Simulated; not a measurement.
# PBE-D3(BJ) against r2SCAN+rVV10: MoSe2, pressure 0.9 GPa

Take MoSe₂ in the 2H-MoS2 type structure (space group P6_3/mmc, No. 194; a = 3.277 Å, c = 12.732 Å; layered, stacked along the Cartesian z axis) as the base.

(Cell as relaxed with PBE-D3(BJ).)

Levels (PAW): PBE-D3(BJ) (420 eV, without spin-orbit coupling); r2SCAN+rVV10 (500 eV, spin-orbit coupling left out).

Each level relaxes its own structure.

| base | PBE-D3(BJ) | r2SCAN+rVV10 |
|---|---|---|
| volume per atom | 19.74 Å³ | 20.65 Å³ |
| lattice parameter a | 3.277 Å | 3.305 Å |
| band gap | 0.74 eV | 0.98 eV |

Perturbation: cell and atoms relaxed at a pressure of 0.9 GPa.

| quantity | PBE-D3(BJ) | r2SCAN+rVV10 |
|---|---|---|
| band gap | 0.68 eV | 0.91 eV |
| valence-band top at Γ (three highest levels, from the VBM) | 0.00, -0.62, -1.26 eV | 0.00, -0.90, -1.12 eV |
| lattice parameter a | 3.267 Å | 3.296 Å |
| hole mass | 1.8 mₑ along c, 0.69 mₑ across (at Γ) | 1.3 mₑ along c, 0.76 mₑ across (at Γ) |

PBE-D3(BJ)'s band gap lies 0.23 eV below r2SCAN+rVV10's; PBE-D3(BJ)'s lattice parameter a lies 0.029 Å below r2SCAN+rVV10's (0.9 %). Neither level is exact; r2SCAN+rVV10 is the comparison here, not a measurement.

Load acts through the strain it causes; cell and atoms are relaxed under it. Effective masses come from finite differences of ±0.01 Å⁻¹. No phonon test of stability was made.
